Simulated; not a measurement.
F on the 1x1 (100) surface of rock-salt MgO (cut with top plane Mg + O), one in a 2x2 cell, energies for each (36.2 Å²). Energies are against ½ F2(g), without zero-point or thermal terms; each row is named by its start.

Host crystal: rock-salt MgO, with a band gap (PBE, scalar-relativistic without spin-orbit coupling).

All values below come from PBE (plane waves to 420 eV, PAW).

**Question.** Which site binds most strongly?
(A) hollow Mg-Mg-O-O
(B) top Mg
(C) bridge Mg-O (span 2.1 Å)

**Answer.** C, bridge Mg-O (span 2.1 Å). Adsorption energies: bridge Mg-O (span 2.1 Å) -1.02 eV; hollow Mg-Mg-O-O -0.99 eV; top Mg -0.87 eV.
